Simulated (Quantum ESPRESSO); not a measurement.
## Input and output of a self-consistent single point for Cs (Im-3m, 1 atom in the cell) (Quantum ESPRESSO)

Computed with PBEsol, PseudoDojo standard norm-conserving (PBESOL) pseudopotentials (plane waves; Quantum ESPRESSO 7.5).

This input was run:

```fortran
&CONTROL
 calculation = 'scf',
 prefix = 'scf',
 outdir = './tmp/',
 pseudo_dir = './',
 tprnfor = .true.,
 tstress = .true.,
/
&SYSTEM
 ibrav = 0,
 nat = 1,
 ntyp = 1,
 ecutwfc = 50,
 occupations = 'smearing',
 smearing = 'marzari-vanderbilt',
 degauss = 0.0073499,
/
&ELECTRONS
 conv_thr = 1.0d-10,
/
ATOMIC_SPECIES
Cs   132.9055  Cs.upf
ATOMIC_POSITIONS {crystal}
Cs    0.0000000000    0.0000000000    0.0000000000
K_POINTS {automatic}
8 8 8  1 1 1
CELL_PARAMETERS {angstrom}
  -3.1597500000     3.1597500000     3.1597500000
   3.1597500000    -3.1597500000     3.1597500000
   3.1597500000     3.1597500000    -3.1597500000
```

Output (repeated stretches shortened):

```
     Message from routine setup:
     using ibrav=0 with symmetry is DISCOURAGED, use correct ibrav instead
     G-vector sticks info
     --------------------
     sticks:   dense  smooth     PW     G-vecs:    dense   smooth      PW
     Sum        1605    1605    467                40707    40707    6363

     bravais-lattice index     =            0
     lattice parameter (alat)  =      10.3422  a.u.
     unit-cell volume          =     851.5590 (a.u.)^3
     number of atoms/cell      =            1
     number of atomic types    =            1
     number of electrons       =         9.00
     number of Kohn-Sham states=            9
     kinetic-energy cutoff     =      50.0000  Ry
     charge density cutoff     =     200.0000  Ry
     scf convergence threshold =      1.0E-10
     mixing beta               =       0.7000
     number of iterations used =            8  plain     mixing
     Exchange-correlation= PBESOL
                           (   1   4  10   8   0   0   0)

     crystal axes: (cart. coord. in units of alat)
               a(1) = (  -0.577350   0.577350   0.577350 )
               a(2) = (   0.577350  -0.577350   0.577350 )
               a(3) = (   0.577350   0.577350  -0.577350 )

     reciprocal axes: (cart. coord. in units 2 pi/alat)
               b(1) = (  0.000000  0.866025  0.866025 )
               b(2) = (  0.866025  0.000000  0.866025 )
               b(3) = (  0.866025  0.866025  0.000000 )

     ./Cs.upf
     Pseudo is Norm-conserving + core correction, Zval =  9.0
     Using radial grid of 2384 points,  8 beta functions with:

     atomic species   valence    mass     pseudopotential
     Cs                9.00   132.90550     Cs( 1.00)

     48 Sym. Ops., with inversion, found

   Cartesian axes

     site n.     atom                  positions (alat units)
         1        Cs     tau(   1) = (   0.0000000   0.0000000   0.0000000  )

     number of k points=    26  Marzari-Vanderbilt smearing, width (Ry)=  0.0073
                       cart. coord. in units 2pi/alat
        k(    1) = (   0.1082532   0.1082532   0.1082532), wk =   0.0312500
        k(    2) = (   0.2165064   0.2165064   0.1082532), wk =   0.0937500
        k(    3) = (   0.3247595   0.3247595   0.1082532), wk =   0.0937500
   [... 23 lines left out ...]

     Dense  grid:    40707 G-vectors     FFT dimensions: (  48,  48,  48)

     Initial potential from superposition of free atoms

     starting charge       8.9635, renormalised to       9.0000

     Self-consistent Calculation

     iteration #  1     ecut=    50.00 Ry     beta= 0.70
     Davidson diagonalization with overlap
     ethr =  1.00E-02,  avg # of iterations =  8.0

     Threshold (ethr) on eigenvalues was too large:
     Diagonalizing with lowered threshold

     Davidson diagonalization with overlap
     c_bands:  1 eigenvalues not converged
     ethr =  1.57E-05,  avg # of iterations = 10.4

     total energy              =     -46.74086507 Ry
     estimated scf accuracy    <       0.00142517 Ry

     iteration #  2     ecut=    50.00 Ry     beta= 0.70
     Davidson diagonalization with overlap
     ethr =  1.58E-05,  avg # of iterations =  2.4

     total energy              =     -46.74116863 Ry
     estimated scf accuracy    <       0.00007422 Ry

     iteration #  3     ecut=    50.00 Ry     beta= 0.70
     Davidson diagonalization with overlap
     ethr =  8.25E-07,  avg # of iterations =  3.7

     total energy              =     -46.74117645 Ry
     estimated scf accuracy    <       0.00000609 Ry

   [... 2 blocks of this kind left out ...]

     iteration #  6     ecut=    50.00 Ry     beta= 0.70
     Davidson diagonalization with overlap
     ethr =  1.65E-10,  avg # of iterations =  2.5

     total energy              =     -46.74117749 Ry
     estimated scf accuracy    <          1.1E-10 Ry

     iteration #  7     ecut=    50.00 Ry     beta= 0.70
     Davidson diagonalization with overlap
     ethr =  1.17E-12,  avg # of iterations =  5.1

     End of self-consistent calculation

          k = 0.1083 0.1083 0.1083 (  5104 PWs)   bands (ev):

   -22.1282  -8.8755  -8.8548  -8.8548   0.4388   3.9612   3.9613   4.4945
     4.9395

          k = 0.2165 0.2165 0.1083 (  5093 PWs)   bands (ev):

   -22.1268  -8.9072  -8.8672  -8.8551   0.8734   3.4685   3.6457   4.9255
     4.9517

   [... 24 blocks of this kind left out ...]

     the Fermi energy is     1.7890 ev

!    total energy              =     -46.74117749 Ry
     estimated scf accuracy    <          1.1E-11 Ry
     smearing contrib. (-TS)   =       0.00010862 Ry
     internal energy E=F+TS    =     -46.74128611 Ry

     The total energy is F=E-TS. E is the sum of the following terms:
     one-electron contribution =     -19.01722683 Ry
     hartree contribution      =      10.52437738 Ry
     xc contribution           =     -13.56456096 Ry
     ewald contribution        =     -24.68387569 Ry

     convergence has been achieved in   7 iterations

     Forces acting on atoms (cartesian axes, Ry/au):

     atom    1 type  1   force =     0.00000000    0.00000000    0.00000000

     Total force =     0.000000     Total SCF correction =     0.000000

          total   stress  (Ry/bohr**3)                   (kbar)     P=       -2.53
  -0.00001717  -0.00000000  -0.00000000           -2.53       -0.00       -0.00
  -0.00000000  -0.00001717  -0.00000000           -0.00       -2.53       -0.00
  -0.00000000  -0.00000000  -0.00001717           -0.00       -0.00       -2.53

   JOB DONE.
```

The run converged in 7 iterations.

The starting cell comes from a database of computed structures (which also holds hypothetical and non-ambient phases and stackings), without a prior relaxation at this level. Its lattice was rescaled by a random factor within 2.5 % of one.
